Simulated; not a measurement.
# Converging shifted k-point meshes: AlN (R3m, 2 atoms in the cell)

```yaml
crystal:
  lattice:
    - [0.00000, 2.20095, 2.20095]
    - [2.20095, 0.00000, 2.20095]
    - [2.20095, 2.20095, 0.00000]
  atoms:
    - { symbol: Al, position: [0.00656, 0.00656, 0.00656] }
    - { symbol: N, position: [0.25000, 0.25000, 0.25000] }
```

Method: PBEsol, default PAW files made with PBE (plane waves).

Base settings: basis.ecutwfc = 30.9 Ry; kpoints.mp_grid.grid = 10 10 10; hamiltonian.xc = pbesol; hamiltonian.pseudopotentials = {kind: paw} (the program's default PAW files); scf.occupations.method = fermi_dirac; scf.occupations.width = 0.0037 Ry.

In this ladder: kpoints.mp_grid.shift = 0.5 0.5 0.5.

Shifted meshes do not hold Γ, so a gap read on them misses any band edge there.

Only quantities that move along the ladder and can be compared are tabulated.

The count of work is k-points × plane waves × bands × iterations; it is no time. 

The starting cell has typed, rounded lattice constants, without a prior relaxation at this level. Its lattice was rescaled by up to half a per cent. One atom was moved a little off its site on purpose. The program's pressure includes its estimate of the finite-basis (Pulay) stress.

| kpoints.mp_grid.grid | free energy less the last step's (meV/atom) | pressure (GPa) | largest difference of a force vector from the last step's (eV/Å) | gap on the mesh (eV) | count of work / last |
|---|---|---|---|---|---|
| 2 2 2 | 37.22 | -2.21 | 0.496 | 5.870 | 0.00099 |
| 3 3 3 | 4.09 | -2.80 | 0.129 | 4.566 | 0.0030 |
| 4 4 4 | 0.98 | -2.88 | 0.033 | 4.023 | 0.0049 |
| 5 5 5 | 0.23 | -2.90 | 0.009 | 3.715 | 0.0094 |
| 6 6 6 | 0.09 | -2.90 | 0.003 | 3.550 | 0.014 |
| 7 7 7 | 0.02 | -2.90 | 0.001 | 3.434 | 0.022 |
| 8 8 8 | -0.01 | -2.90 | 0.000 | 3.366 | 0.030 |
| 9 9 9 | -0.01 | -2.90 | 0.000 | 3.310 | 0.042 |
| 10 10 10 | 0.00 | -2.90 | 0.000 | 3.276 | 0.054 |
| 11 11 11 | 0.00 | -2.90 | 0.000 | 3.245 | 0.072 |
| 12 12 12 | 0.00 | -2.90 | 0.000 | 3.226 | 0.090 |
| 14 14 14 | 0.00 | -2.90 | 0.000 | 3.196 | 0.14 |
| 15 15 15 | 0.00 | -2.90 | 0.000 | 3.183 | 0.17 |
| 17 17 17 | 0.00 | -2.90 | 0.000 | 3.167 | 0.24 |
| 18 18 18 | 0.00 | -2.90 | 0.000 | 3.162 | 0.28 |
| 20 20 20 | 0.00 | -2.90 | 0.000 | 3.152 | 0.38 |
| 23 23 23 | 0.00 | -2.90 | 0.000 | 3.141 | 0.57 |
| 25 25 25 | 0.00 | -2.90 | 0.000 | 3.136 | 0.72 |
| 28 28 28 | 0.00 | -2.90 | 0.000 | 3.131 | 1.0 |

Coarsest kpoints.mp_grid.grid that holds the free energy within 0.5 meV/atom of the last step, with all finer ones: 5 5 5, at 0.0094 of the last step's count of work; the step before is off by 0.98 meV/atom.

Coarsest kpoints.mp_grid.grid that holds the pressure within 0.2 GPa of the last step, with all finer ones: 3 3 3, at 0.0030 of the last step's count of work; the step before is off by 0.70 GPa.

Keys are those of the program.
